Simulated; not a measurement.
H-capped BAs nanowire along [111], 14 atoms a period besides the caps

Levels: PBE (plane waves to 420 eV, PAW); PBE with spin-orbit coupling run with an electronic-structure code; r2SCAN (plane waves to 500 eV, PAW). Unmarked values and the geometry are of the first. Mesh 1×1×4. No spin polarisation. One-dimensional cell, images about 11 Å apart. An idealised model, cut from the bulk lattice. Only distortions within the start's symmetry and period were free. Values not marked SOC lack spin–orbit coupling. Buckling under compression is shut out by symmetry and the short period.

| Property | Value |
|---|---|
| period along the axis (32 atoms) | 8.335 Å |
| largest distance between nuclei across the axis | 6.44 Å |
| energy over the bulk AsB and H2 molecule | +56 meV per atom other than the caps |
| PBE gap | 3.93 eV, indirect, from Γ to the zone edge |
| electron mass along the axis (PBE) | 0.63 mₑ |
| hole mass along the axis (PBE) | 0.66 mₑ |
| valence and conduction edges under the vacuum level (PBE) | 5.80 and 1.87 eV |
| PBE+SOC gap at this geometry | 3.92 eV |
| r2SCAN gap at this geometry | 4.39 eV |
| axial stiffness dF/dε | 36 nN |

```
CELL_PARAMETERS angstrom
     17.50000     0.00000     0.00000
      0.00000    17.00000     0.00000
      0.00000     0.00000     8.33462
ATOMIC_POSITIONS crystal
  B  0.39551 0.50000 0.32768
  As 0.40040 0.50000 0.57606
  B  0.45294 0.39928 0.66346
  As 0.45530 0.40349 0.90987
  B  0.45294 0.60072 0.66346
  As 0.45530 0.59651 0.90987
  B  0.50943 0.50000 0.00932
  As 0.50943 0.50000 0.25708
  B  0.56638 0.39845 0.32767
  As 0.56394 0.40280 0.57605
  B  0.56638 0.60155 0.32767
  As 0.56394 0.59720 0.57605
  B  0.62241 0.50000 0.66346
  As 0.61768 0.50000 0.90987
  H  0.36422 0.43968 0.28731
  H  0.36422 0.56032 0.28731
  H  0.31998 0.50000 0.64672
  H  0.42015 0.34082 0.61995
  H  0.37636 0.39912 0.98410
  H  0.49109 0.33093 0.98410
  H  0.42015 0.65918 0.61995
  H  0.37636 0.60088 0.98410
  H  0.49109 0.66907 0.98410
  H  0.53128 0.34039 0.28731
  H  0.63278 0.40071 0.28731
  H  0.60416 0.33110 0.64671
  H  0.53128 0.65961 0.28731
  H  0.63278 0.59929 0.28731
  H  0.60416 0.66890 0.64671
  H  0.68798 0.50000 0.61995
  H  0.66083 0.43181 0.98410
  H  0.66083 0.56819 0.98410
```
